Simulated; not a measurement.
# A constructed model of the (111) surface of fcc Cu, a layer of Si in place of the second plane (bottom of the slab: a bare face, its two planes held)

These are PBE (plane waves to 420 eV, PAW) values and carry that method's errors.

Model: 6-atom slab, 10.2 Å thick at the start with caps and adatoms (thin: gaps and levels are the slab's own), 17x17x1 mesh, Fermi-Dirac 0.1 eV, dipole correction, 2 atoms held, the rest relaxed; start symmetry kept, larger cells not searched; no spin, no spin-orbit, no U. In PBE it is, or lies within 0.01 eV a 1x1 cell of, the lowest of the 2 structures of its composition computed so far; larger cells were not tried.

```yaml
work_function_of_the_top_face: 5.00 eV
cost: very roughly 90 core-seconds
```
